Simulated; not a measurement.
Electronic density of states of amorphous carbon (C$_{64}$), density 2.06 g/cm³, on a 2×2×2 Γ-centred mesh with a Gaussian width of 0.1 eV; energies count from the Fermi level. Cell and mesh are small, so fine structure isn't converged. Computed with PBE-D3(BJ), scalar-relativistic without spin-orbit coupling (plane waves to 420 eV, PAW). Sampling: a 2×2×2 Γ-centred mesh; Fermi-Dirac width 0.05 eV; no spin polarisation. The levels at the Fermi energy are partly filled. A closed spacing in one fast-quenched cell at PBE doesn't show the material to be a metal.

A CHGNet melt-quench gave the starting glass, which DFT then relaxed. The hot cell started wider than the set density and was brought back towards it in steps. It is the lowest in DFT energy of 2 quenches. It is a model cell: composition and starting density were chosen by hand, and all elements were melted together. The geometry includes D3(BJ) dispersion. Its density started from a set value of 2.97 and ended at 2.06 g/cm³. Cooling (nominally 410 K/ps over its main leg) ran many orders faster than in experiment, which tends to leave more defects and strain. Values belong to this one cell and scatter from quench to quench. The volume was free in the relaxation, at fixed shape. Stress components on the final sampling reach 8.0 GPa. On a 2×2×2 Γ-centred mesh force components of up to 0.39 eV/Å stay, since the relaxation ran on one k-point at (1/4, 1/4, 1/4).

```csv
E - EF (eV),states/(eV atom)
-12.00,0.15
-11.90,0.13
-11.80,0.19
-11.70,0.19
-11.60,0.18
-11.50,0.21
-11.40,0.16
-11.30,0.11
-11.20,0.13
-11.10,0.14
-11.00,0.20
-10.90,0.19
-10.80,0.20
-10.70,0.20
-10.60,0.15
-10.50,0.15
-10.40,0.16
-10.30,0.16
-10.20,0.18
-10.10,0.19
-10.00,0.21
-9.90,0.19
-9.80,0.18
-9.70,0.21
-9.60,0.20
-9.50,0.18
-9.40,0.20
-9.30,0.21
-9.20,0.20
-9.10,0.16
-9.00,0.21
-8.90,0.25
-8.80,0.20
-8.70,0.16
-8.60,0.22
-8.50,0.26
-8.40,0.24
-8.30,0.19
-8.20,0.16
-8.10,0.22
-8.00,0.24
-7.90,0.19
-7.80,0.24
-7.70,0.32
-7.60,0.29
-7.50,0.28
-7.40,0.33
-7.30,0.31
-7.20,0.28
-7.10,0.31
-7.00,0.31
-6.90,0.35
-6.80,0.37
-6.70,0.42
-6.60,0.43
-6.50,0.37
-6.40,0.34
-6.30,0.39
-6.20,0.39
-6.10,0.39
-6.00,0.37
-5.90,0.32
-5.80,0.36
-5.70,0.42
-5.60,0.37
-5.50,0.38
-5.40,0.36
-5.30,0.33
-5.20,0.37
-5.10,0.39
-5.00,0.35
-4.90,0.40
-4.80,0.38
-4.70,0.31
-4.60,0.36
-4.50,0.38
-4.40,0.40
-4.30,0.40
-4.20,0.38
-4.10,0.36
-4.00,0.32
-3.90,0.31
-3.80,0.38
-3.70,0.33
-3.60,0.23
-3.50,0.19
-3.40,0.20
-3.30,0.20
-3.20,0.21
-3.10,0.18
-3.00,0.18
-2.90,0.19
-2.80,0.16
-2.70,0.12
-2.60,0.13
-2.50,0.18
-2.40,0.19
-2.30,0.16
-2.20,0.14
-2.10,0.16
-2.00,0.17
-1.90,0.20
-1.80,0.22
-1.70,0.18
-1.60,0.15
-1.50,0.14
-1.40,0.15
-1.30,0.16
-1.20,0.12
-1.10,0.11
-1.00,0.12
-0.90,0.12
-0.80,0.15
-0.70,0.14
-0.60,0.14
-0.50,0.11
-0.40,0.09
-0.30,0.12
-0.20,0.16
-0.10,0.15
0.00,0.17
0.10,0.15
0.20,0.13
0.30,0.09
0.40,0.07
0.50,0.11
0.60,0.14
0.70,0.17
0.80,0.12
0.90,0.08
1.00,0.12
1.10,0.13
1.20,0.15
1.30,0.12
1.40,0.10
1.50,0.12
1.60,0.11
1.70,0.17
1.80,0.16
1.90,0.11
2.00,0.12
2.10,0.13
2.20,0.14
2.30,0.15
2.40,0.12
2.50,0.15
2.60,0.19
2.70,0.15
2.80,0.15
2.90,0.12
3.00,0.12
3.10,0.16
3.20,0.17
3.30,0.15
3.40,0.18
3.50,0.15
3.60,0.06
3.70,0.02
3.80,0.07
3.90,0.11
4.00,0.11
4.10,0.11
4.20,0.14
4.30,0.10
4.40,0.12
4.50,0.14
4.60,0.18
4.70,0.23
4.80,0.19
4.90,0.15
5.00,0.20
```
